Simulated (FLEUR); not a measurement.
# Several settings converged on Hf (P-3m1, 2 atoms in the cell)

```xyz
2
Lattice="1.6030 -2.7764 0.0000 1.6030 2.7764 0.0000 0.0000 0.0000 5.0752" Properties=species:S:1:pos:R:3 pbc="T T T"
Hf     1.6030     0.9255     1.3188
Hf     1.6030    -0.9255     3.8064
```

Base method: FLEUR with PBE, all-electron FLAPW (FLEUR), scalar-relativistic valence.

Base settings: Kmax = 4 1/bohr; GmaxXC = 20 1/bohr; xcFunctional = pbe; jspins = 1; l_soc = F; mode = hist; fermiSmearingEnergy = 0.00367493 Htr; mesh (inpgen div1-3) = 6 6 3; inpgen gamma flag = true; Gmax = 20 1/bohr.

Core times come from one kind of shared machine, to one figure; runs under 30 s give none.

**Shifted k-point meshes**

In this ladder: kpt_gamma = false.

Only quantities that move along the ladder and can be compared are tabulated.

| kpt_div | free energy less the last step's (meV/atom) | largest difference of a force vector from the last step's (eV/Å) | core time / last (rough) |
|---|---|---|---|
| 2 2 2 | 212.77 | 0.016 | – |
| 6 6 4 | -1.93 | 0.004 | 0.2 |
| 10 10 6 | 0.21 | 0.003 | 0.5 |
| 14 14 8 | 0.00 | 0.000 | 1 |

Coarsest kpt_div that holds the free energy within 5 meV/atom of the last step, with all finer ones: 6 6 4, at about 0.2 of the last step's time; the step before is off by 210 meV/atom.

Coarsest kpt_div that holds the forces within 0.01 eV/Å of the last step, with all finer ones: 6 6 4, at about 0.2 of the last step's time; the step before is off by 0.016 eV/Å.

**The k-point mesh at a smearing width of 0.05 eV**

In this ladder: fermiSmearingEnergy = 0.00183747 Htr. Moved along: kpt_gamma.

The second cell is the first with its lattice scaled by 0.98.

Only quantities that move along the ladder and can be compared are tabulated.

| kpt_div | free energy less the last step's (meV/atom) | energy of the compressed cell less the first (meV/atom) | largest difference of a force vector from the last step's (eV/Å) | core time / last (rough) |
|---|---|---|---|---|
| 4 4 3 | 23.10 | 32.21 | 0.013 | – |
| 6 6 4 | 12.44 | 29.00 | 0.046 | 0.2 |
| 9 9 5 | -1.61 | 26.85 | 0.006 | 0.2 |
| 11 11 6 | 0.42 | 29.09 | 0.005 | 0.3 |
| 16 16 9 | 0.00 | 27.94 | 0.000 | 1 |

Coarsest kpt_div that holds the forces within 0.02 eV/Å of the last step, with all finer ones: 9 9 5, at about 0.2 of the last step's time; the step before is off by 0.046 eV/Å.

Coarsest kpt_div that holds the energy of the compressed cell less the first within 2 meV/atom: not settled: the last two steps still differ by 1.1 meV/atom, over half the tolerance, so the ladder does not show it.

Coarsest kpt_div that holds the free energy within 1 meV/atom of the last step, with all finer ones: 11 11 6, at about 0.3 of the last step's time; the step before is off by 1.6 meV/atom.

**The mesh under tetrahedron occupations**

In this ladder: mode = tetra; fermiSmearingEnergy = 0.0001 Htr.

Only quantities that move along the ladder and can be compared are tabulated.

| kpt_div | free energy less the last step's (meV/atom) | largest difference of a force vector from the last step's (eV/Å) | core time / last (rough) |
|---|---|---|---|
| 5 5 3 | 19.60 | 0.002 | 0.1 |
| 8 8 4 | 10.78 | 0.003 | 0.2 |
| 12 12 7 | 1.84 | 0.013 | 0.7 |
| 14 14 8 | 0.00 | 0.000 | 1 |

Coarsest kpt_div that holds the forces within 0.01 eV/Å: not settled: the last two steps still differ by 0.013 eV/Å, over half the tolerance, so the ladder does not show it.

Coarsest kpt_div that holds the free energy within 5 meV/atom of the last step, with all finer ones: 12 12 7; the step before is off by 11 meV/atom.

On the base run: the starting cell has typed, rounded lattice constants, without a prior relaxation at this level. Its lattice was rescaled by up to half a per cent. One atom was moved a little off its site on purpose. Values depend on the basis (sphere radii, cutoffs, local orbitals), which need not be converged.
